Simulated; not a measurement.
# Point defects in Rh

Base system: a 12-atom supercell of Rh in the fcc (Cu type) structure (space group Fm-3m, No. 225; a = 3.8301 Å) at its relaxed geometry.

One neutral defect a cell, atoms relaxed at fixed cell.

All numbers come from plane-wave PAW DFT at the PBE level (unnamed code 420 eV), spin-orbit coupling left out.

```csv
case,largest displacement of a host atom from its site in the perfect cell,pressure
perfect supercell,–,0.0 GPa
"Bi on a Rh site, symmetric start",0.06 Å,13.9 GPa
Rh interstitial (started 1.66 Å from the nearest host atom),0.83 Å,50.0 GPa
"H interstitial (started 1.92 Å from the nearest host atom), symmetric start",0.03 Å,4.0 GPa
C on a Rh site,…,…
Li interstitial (started 1.92 Å from the nearest host atom),0.16 Å,17.3 GPa
```

Complete the table.


- C on a Rh site, largest displacement of a host atom from its site in the perfect cell: 0.36 Å
- C on a Rh site, pressure: -1.8 GPa

The cell is small, so the values are those of an ordered compound at a high defect concentration; dilute-limit values will differ. Defects with a symmetric start kept the site's symmetry and may sit on a saddle; the others started slightly shaken. All final runs are without spin polarisation. An odd electron count without spin: Rh12H, Rh11C and LiRh12.
